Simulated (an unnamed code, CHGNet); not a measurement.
## L1₀ (CuAu-type) CoPt: properties by level of theory

Reference values: lattice constant a 2.694 Å (measured, temperature not stated, no zero-point or thermal correction, P4/mmm two-atom cell, a_fct/√2; as tabulated in Karoui et al. (2013), arXiv:1204.5845); lattice parameter c 3.707 Å (measured, temperature not stated, no zero-point or thermal correction; as tabulated in Karoui et al. (2013), arXiv:1204.5845).

```csv
level (code),equilibrium lattice constant a (Å),c axis length (Å)
CHGNet-r²SCAN,2.716,?
PBE-D3(BJ) (unnamed code),?,3.675
PBE-D4 (unnamed code),?,?
```

Question: Complete the blanks.

Answer: 
- CHGNet-r²SCAN, c axis length (Å): 3.573
- PBE-D3(BJ) (unnamed code), equilibrium lattice constant a (Å): 2.671
- PBE-D4 (unnamed code), equilibrium lattice constant a (Å): 2.675
- PBE-D4 (unnamed code), c axis length (Å): 3.681

Differences from the reference values (errors of the level alone only where the reference is corrected to a static lattice):

```tsv
level	lattice constant a (%)	lattice parameter c (%)
CHGNet-r²SCAN	+0.82	-3.61
PBE-D3(BJ)	-0.85	-0.86
PBE-D4	-0.71	-0.70
```

Nearest: lattice constant a, not ranked (reference at room or unstated temperature); lattice parameter c, not ranked (reference at room or unstated temperature).

Machine-learned potentials (CHGNet-r²SCAN) are trained on DFT data: a solid inside that data is no test of them.

Caveats: a distance lies near a switch of the dispersion term, which can move the cell (PBE-D3(BJ)). The unnamed code's density-functional and Hartree–Fock values are scalar-relativistic unless marked +SOC, with PAW data made under PBE.

Spin-polarised runs: PBE-D3(BJ) (parallel moments), PBE-D4 (parallel moments).

Differences are worked out from the printed values.

The computed numbers hold no vibrational or temperature effects.
